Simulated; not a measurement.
The reference is Pd in the fcc (Cu type) structure (space group Fm-3m, No. 225; a = 3.945 Å; relaxed with 0.1 eV smearing). Axes: x, y, z lie along the cube axes.

The values are results of PBE, no SOC, not measurements.

For the base:

```
Item                            Result
-----------------------------  -------
Shortest interatomic distance  2.790 Å
```

It is then changed as follows: uniaxial stress, 1 GPa tension along z, with the cell and atoms free to relax against it.

**Question.** What happens to the shortest interatomic distance, energy relative to the base and strain response?

**Answer.** The shortest interatomic distance decreases by 0.015 Å (2.790 Å → 2.775 Å); the energy grows by 0.6 meV/atom; the strain response (xx, yy, zz) comes out as (−0.52, −0.52, +1.26) %.

Stability under load was not tested beyond the relaxation. All final runs are without spin polarisation.
